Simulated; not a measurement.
The starting structures come from a database of crystals and need not be the phases stable at ambient conditions.

Inside the gap of an insulator the Bloch states are evanescent, with a wavenumber k + iκ along the transport direction.

Consider the following.

```yaml
crystal:
  lattice:
    - [4.60592, 0.00000, 0.00000]
    - [0.00000, 6.51375, 0.00000]
    - [2.30296, 3.25687, 2.30296]
  atoms:
    - { symbol: Li, position: [0.50000, 0.25000, 0.00000] }
    - { symbol: Li, position: [0.50000, 0.75000, 0.00000] }
    - { symbol: Te, position: [0.00000, 0.00000, 0.00000] }
```

The cell is taken as given.

Transport runs along the normal of the first two printed cell vectors, the (110) plane of the conventional cell.

The gap is the functional's own. No spin-orbit coupling. Mid-gap values are those at the computed energy nearest the middle.

Compute, with r2SCAN, the band gap and the smallest decay constant κ at mid-gap.

Gap 2.94 eV on a 14×14×14 mesh; κ = 0.220 1/Å, at the zone centre.
